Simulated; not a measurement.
Worked calculations on one periodic cell of amorphous Si₇₂: Si72, 72 atoms, volume 1481.2 Å³, made by a melt-quench on the CHGNet potential and relaxed with DFT. The numbers are results of PBE, scalar-relativistic without spin-orbit coupling (plane waves to 420 eV, PAW), not measurements. Sampling: a 2×2×2 Γ-centred mesh; Fermi-Dirac width 0.05 eV; no spin polarisation. The cell is small and was quenched far faster than a real film, so it is one sample of the glass.

### Question
What are its mass density and number density?

### Answer
Mass: 72 × 28.085 = 2022.1 u. With 1 u/Å³ = 1.66054 g/cm³ the density is 2022.1 × 1.66054 / 1481.2 = 2.27 g/cm³; the number density is 72 / 1481.2 = 0.0486 atoms/Å³.

Total energies at the same level (extrapolated to zero smearing): the glass cell -45754.692 eV at -0.6 GPa; crystalline silicon in the diamond structure, relaxed (10×10×10 mesh, width 0.01 eV), -1271.6196 eV for 2 atoms.

### Question
How much energy would crystallisation to that phase release at 0 K?

### Answer
Per atom: -45754.692/72 − (-1271.6196/2) = -635.4818 − (-635.8098) = +0.328 eV. A formula unit has 1 atom, so this is 0.328 eV, or 32 kJ/mol (1 eV = 96.485 kJ/mol). Slower cooling tends to lower it.

Neighbours within Si-Si 2.72 Å count as bonded. Counted neighbours: Si: 1 with 3, 62 with 4, 9 with 5.

### Question
Set the mean coordination against the 8 − N rule, and count mechanical constraints (r/2 for stretching, 2r − 3 for bending at each atom with r ≥ 2) against the 3 degrees of freedom.

### Answer
The rule gives (72 × 4)/72 = 4.00; the cell has 296/72 = 4.11. Summing the constraints over the counted atoms gives 524.0/72 = 7.28 per atom, so by this count the network is rigid and over-constrained. The count takes every angle as intact, which overstates rigidity where angles are soft (at bridging oxygen, at over-coordinated atoms).

The cell was scaled and its atoms relaxed again at each volume (one k-point at (1/4, 1/4, 1/4)): 1347.9 Å³, 4.16 GPa; 1481.2 Å³, -0.56 GPa; 1570.0 Å³, -3.15 GPa.

### Question
Estimate the bulk modulus over this range from B = −dP/d ln V.

### Answer
Between the ends: −(-3.15 − 4.16) / ln(1570.0/1347.9) = 48 GPa, a mean over the range at 0 K with the atoms relaxed.
